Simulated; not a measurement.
Worked example: self-consistent single point of SrTe (Fm-3m, 2 atoms in the cell) in the unnamed code.

Computed with PBE, PAW files (plane waves; the unnamed code).

```
SrTe
1.0
    0.00000     3.33599     3.33599
    3.33599     0.00000     3.33599
    3.33599     3.33599     0.00000
Sr Te
1 1
Direct
  0.00000   0.00000   0.00000
  0.50000   0.50000   0.50000
```

Reference input (self-consistent single point, DFT, PBE, plane waves, PAW files): basis.ecutwfc = 30.9 Ry; kpoints.mp_grid.grid = 9 9 9; hamiltonian.xc = pbe; hamiltonian.pseudopotentials = {kind: paw} (an earlier, softer set of the program's PAW files); scf.occupations.method = fermi_dirac; scf.occupations.width = 0.0007 Ry. This run's input differs from it in these lines:

Unnamed-code input:
```diff
@@ -12,3 +12,3 @@
 kpoints:
-  mp_grid: { grid: [9, 9, 9] }
+  mp_grid: { grid: [6, 6, 6] }
 hamiltonian:
```

Output (repeated stretches shortened):

```
SCF iter   1: F=—  HF=-10528.174305 eV  |F-HF|=—  |Δ(HF+E_count)|=         —  Δρ=2.97e-2  dr2=1.15e0  ethr=3.10e-3  ⟨swp⟩=8.3  Hψ=2000  notcnv=0
all-band conjugate gradients solve this SCF's bands
preconditioner: auto → none
SCF iter   2: F=—  HF=-10527.778235 eV  |F-HF|=—  |Δ(HF+E_count)|=   3.96e-1  Δρ=1.06e-2  dr2=1.09e-1  ethr=3.10e-3  ⟨swp⟩=3.8  Hψ=736  notcnv=0
SCF iter   3: F=—  HF=-10527.780310 eV  |F-HF|=—  |Δ(HF+E_count)|=   2.08e-3  Δρ=5.48e-3  dr2=1.77e-2  ethr=4.20e-4  ⟨swp⟩=2.9  Hψ=425  notcnv=0
SCF iter   4: F=—  HF=-10527.791184 eV  |F-HF|=—  |Δ(HF+E_count)|=   1.09e-2  Δρ=7.98e-4  dr2=4.61e-4  ethr=6.82e-5  ⟨swp⟩=2.2  Hψ=403  notcnv=0
SCF iter   5: F=—  HF=-10527.791420 eV  |F-HF|=—  |Δ(HF+E_count)|=   2.36e-4  Δρ=1.23e-4  dr2=5.51e-6  ethr=1.77e-6  ⟨swp⟩=2.8  Hψ=505  notcnv=0
SCF iter   6: F=—  HF=-10527.791420 eV  |F-HF|=—  |Δ(HF+E_count)|=   1.46e-7  Δρ=1.62e-5  dr2=8.08e-8  ethr=3.85e-10  ⟨swp⟩=7.1  Hψ=1714  notcnv=0
SCF iter   7: F=-10527.791421 eV  HF=-10527.791421 eV  |F-HF|=2.01e-9  |Δ(HF+E_count)|=   1.08e-7  Δρ=1.33e-6  dr2=7.72e-10  ethr=3.11e-10  ⟨swp⟩=3.0  Hψ=982  notcnv=0
SCF 1 converged in 7 iterations: F = -10527.791421 eV  dr2 = 7.72e-10
Free energy (F): -10527.791421 eV
Internal energy: -10527.791421 eV  (E = F + TS)
E sigma→0 (E₀):  -10527.791421 eV
Fermi energy:    7.526464 eV
--- Forces (eV/Å), atoms counted from 1 ---
  atom   1  Sr     0.00000000    -0.00000000     0.00000000
  atom   2  Te    -0.00000000     0.00000000     0.00000000
--- Stress (GPa, compression-positive) ---
        0.714409      -0.000000       0.000000
       -0.000000       0.714409      -0.000000
        0.000000       0.000000       0.714409
  P = ⅓ Tr σ = 0.7144 GPa (7.144 kbar)
  The stress holds the Pulay correction. Without it, at fixed plane waves, as pw.x and ABINIT print it: P = 0.7051 GPa
```

The run converged in 7 iterations. Against the reference run the free energy hardly moves (within 1 meV/atom), the pressure stays at 0.71 GPa and the gap on the mesh goes from 1.763 to 1.731 eV. That shift comes from which k-points are sampled, as the band edges themselves hardly depend on the mesh: the 6×6×6 mesh holds the zone-boundary point X, where the conduction band has its minimum, and the odd 9×9×9 mesh misses it and so overestimates the gap.

The starting cell has typed, rounded lattice constants, without a prior relaxation at this level. Its lattice was rescaled by a random factor within 2.5 % of one. Spin-orbit coupling is off. The unnamed code's pressure includes its estimate of the finite-basis (Pulay) stress.
